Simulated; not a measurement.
## Bare Pd wire along [111], 19 atoms a period

The numbers are results of PBE (plane waves to 420 eV, PAW), not measurements. Mesh 1×1×10. No spin polarisation, so a magnetic state wasn't tested. It repeats along c; a and b span vacuum. An idealised model, cut from the bulk lattice. It keeps the symmetry and period of its start, so it need not be a minimum against all distortions. Buckling under compression is shut out by symmetry and the short period.

- period along the axis (19 atoms): 6.649 Å
- largest distance between nuclei across the axis: 6.10 Å
- energy over the bulk Pd: +853 meV/atom
- PBE gap: none (under 0.01 eV)
- work function (PBE): 4.58 eV
- axial stiffness dF/dε: 80 nN

```
CELL_PARAMETERS angstrom
     17.50000     0.00000     0.00000
      0.00000    17.00000     0.00000
      0.00000     0.00000     6.64895
ATOMIC_POSITIONS crystal
  Pd 0.32580 0.50000 0.66950
  Pd 0.36332 0.41876 0.00000
  Pd 0.36332 0.58124 0.00000
  Pd 0.41290 0.34470 0.33050
  Pd 0.40513 0.50000 0.33236
  Pd 0.41290 0.65530 0.33050
  Pd 0.45257 0.41543 0.66764
  Pd 0.45257 0.58457 0.66764
  Pd 0.50000 0.33753 0.00000
  Pd 0.50000 0.50000 0.00000
  Pd 0.50000 0.66247 0.00000
  Pd 0.54743 0.41543 0.33236
  Pd 0.54743 0.58457 0.33236
  Pd 0.58710 0.34470 0.66950
  Pd 0.59487 0.50000 0.66764
  Pd 0.58710 0.65530 0.66950
  Pd 0.63668 0.41876 0.00000
  Pd 0.63668 0.58124 0.00000
  Pd 0.67420 0.50000 0.33050
```
